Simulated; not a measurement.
# A computed series for PbTe: pressure series

The parent structure is PbTe in the rock salt structure (space group Fm-3m, No. 225; a = 6.4424 Å).

Cell and atoms are relaxed at each pressure.

The values are results of PBEsol, PAW, 420 eV (no SOC), earlier PAW set, not measurements.

Notes on the quantities. enthalpy: H = E + PV relative to the base's energy.

| change | electron mass | band gap | enthalpy |
|---|---|---|---|
| base | 0.26 mₑ along k, 0.098 mₑ across (at L) | 0.65 eV | – |
| pressure −2 GPa | 0.29 mₑ along k, 0.10 mₑ across (at L) | 0.75 eV | -0.43 eV/atom |
| pressure −1 GPa | 0.27 mₑ along k, 0.099 mₑ across (at L) | 0.70 eV | -0.21 eV/atom |
| pressure 0.3 GPa | 0.26 mₑ along k, 0.098 mₑ across (at L) | 0.64 eV | +0.06 eV/atom |
| pressure 0.7 GPa | 0.25 mₑ along k, 0.097 mₑ across (at L) | 0.62 eV | +0.14 eV/atom |
| pressure 1.5 GPa | 0.24 mₑ along k, 0.097 mₑ across (at L) | 0.58 eV | +0.31 eV/atom |
| pressure 3 GPa | 0.22 mₑ along k, 0.096 mₑ across (at L) | 0.51 eV | +0.61 eV/atom |
| pressure 5 GPa | 0.19 mₑ along k, 0.094 mₑ across (at L) | 0.43 eV | +0.99 eV/atom |
| pressure 7.5 GPa | 0.16 mₑ along k, 0.093 mₑ across (at L) | 0.33 eV | +1.46 eV/atom |
| pressure 10 GPa | 0.12 mₑ along k, 0.093 mₑ across (at L) | 0.23 eV | +1.92 eV/atom |

Spin-orbit coupling, left out here, strongly lowers the conduction band edge of PbTe at L, so these gaps are much too wide for the functional and the masses are affected too. Load acts through the strain it causes; cell and atoms are relaxed under it. Effective masses come from finite differences of ±0.01 Å⁻¹. Along k means along the line from Γ to the band edge. Stability against distortions was not tested. No other phases were tried under pressure. The steady narrowing of the gap up to 10 GPa is therefore a scalar-relativistic trend: with spin-orbit coupling the band edges at L can meet and invert at a lower pressure.
